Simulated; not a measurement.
Start of a relaxation of (Cd,Be)Te alloy cell Be3Cd5Te8 (zinc blende start), prepared with a machine-learned potential:

```
CELL_PARAMETERS angstrom
      0.00000     6.06754     6.06754
      6.42174    -0.35420     6.42174
      6.06754     6.06754     0.00000
ATOMIC_POSITIONS crystal
  Cd 0.99572 0.98346 0.02511
  Cd 0.99572 0.98346 0.49572
  Be 0.00457 0.49768 0.99887
  Cd 0.00059 0.49823 0.50059
  Cd 0.51070 0.96789 0.01070
  Cd 0.52511 0.98346 0.49572
  Be 0.49887 0.49768 0.99887
  Be 0.49887 0.49768 0.50457
  Te 0.11212 0.18073 0.10358
  Te 0.12459 0.12624 0.62459
  Te 0.14477 0.60891 0.10153
  Te 0.14477 0.60891 0.64477
  Te 0.60358 0.18073 0.10358
  Te 0.60358 0.18073 0.61212
  Te 0.63490 0.59529 0.13490
  Te 0.60153 0.60891 0.64477
```

All values below come from PBE (plane waves to 420 eV, PAW). No spin–orbit coupling. Its k-point mesh 4×4×4, Fermi–Dirac width 0.01 eV.

Held fixed: nothing of the cell; free forces relaxed under 0.03 eV/Å.

What does it relax into, and how much energy is released?

The energy falls by 0.493 eV, and the end has space group R3m, which the start had and the run cannot lower.

```
CELL_PARAMETERS angstrom
      0.00000     6.24962     6.24962
      6.29331    -0.04369     6.29331
      6.24962     6.24962     0.00000
ATOMIC_POSITIONS crystal
  Cd 0.99854 0.99450 0.00841
  Cd 0.99854 0.99450 0.49854
  Be 0.00584 0.49954 0.99731
  Cd 0.99849 0.50452 0.49849
  Cd 0.50379 0.98863 0.00379
  Cd 0.50841 0.99450 0.49854
  Be 0.49731 0.49954 0.99731
  Be 0.49731 0.49954 0.50584
  Te 0.11485 0.16192 0.11161
  Te 0.12518 0.12447 0.62518
  Te 0.14462 0.60575 0.10502
  Te 0.14462 0.60575 0.64462
  Te 0.61161 0.16192 0.11161
  Te 0.61161 0.16192 0.61485
  Te 0.63424 0.59727 0.13424
  Te 0.60502 0.60575 0.64462
```
